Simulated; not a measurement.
monolayer 1H WS2: the defect Ni on the W site

These are PBE, PAW (plane waves to 420 eV) values and carry that method's errors. The supercell holds 48 host sites (4×4×1 repeats of a cell of 3 atoms), with a 3×3×1 Γ-centred k-point sampling for the final energies. Site at the start: the W site. These values are not converged in cell size to better than tenths of an eV.  Spin–orbit coupling is left out, which matters for these heavy elements, and no Hubbard U is applied to the open shells. Each state is the lowest found from its start. Only a non-spin-polarised run and one started at 4 μB were made, so an intermediate moment such as 2 μB may lie lower.

```csv
charge,moment (μB),point group,largest move off a lattice site (Å),above the lower of the two states run (eV)
0,not spin-polarised,Cs,0.63,0.00
0,4.0,D3h,0.04,0.33
```

Point groups are those of the whole cell at tolerances of 0.03 and 0.1 Å ("near" where only the looser one holds); none is given for unsettled states.

All states together cost around 2.8 core-hours (rough).
